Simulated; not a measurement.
**Sr: response to strain**

The reference is Sr in the fcc (Cu type) structure (space group Fm-3m, No. 225; a = 5.923 Å). Axes: x, y, z lie along the cube axes.

Strains are applied to the cell and any free atomic positions relax.

Level of theory: PBEsol, PAW, 420 eV (scalar-relativistic without spin-orbit coupling).

Notes on the quantities. pressure: mean of the normal stresses, compression positive; energy relative to the base: free energy F.

```csv
variant,pressure,energy relative to the base,volume per atom
base,0.0 GPa,0 meV/atom,51.93 Å³
uniaxial strain ε_zz = −3.00 %,0.4 GPa,+2.3 meV/atom,50.38 Å³
uniaxial strain ε_zz = −2.50 %,0.3 GPa,+1.6 meV/atom,50.64 Å³
uniaxial strain ε_zz = −2.00 %,0.3 GPa,…,50.90 Å³
uniaxial strain ε_zz = −1.50 %,…,+0.6 meV/atom,51.16 Å³
uniaxial strain ε_zz = −0.50 %,0.1 GPa,+0.1 meV/atom,51.68 Å³
uniaxial strain ε_zz = +0.50 %,-0.1 GPa,+0.1 meV/atom,52.19 Å³
uniaxial strain ε_zz = +1.00 %,-0.1 GPa,+0.3 meV/atom,52.45 Å³
uniaxial strain ε_zz = +2.50 %,-0.3 GPa,+1.6 meV/atom,53.23 Å³
uniaxial strain ε_zz = +3.00 %,-0.3 GPa,+2.3 meV/atom,53.49 Å³
```

Q: What belongs in the blanks?

A: 
- uniaxial strain ε_zz = −2.00 %, energy relative to the base: +1.0 meV/atom
- uniaxial strain ε_zz = −1.50 %, pressure: 0.2 GPa

Stability against distortions was not tested.
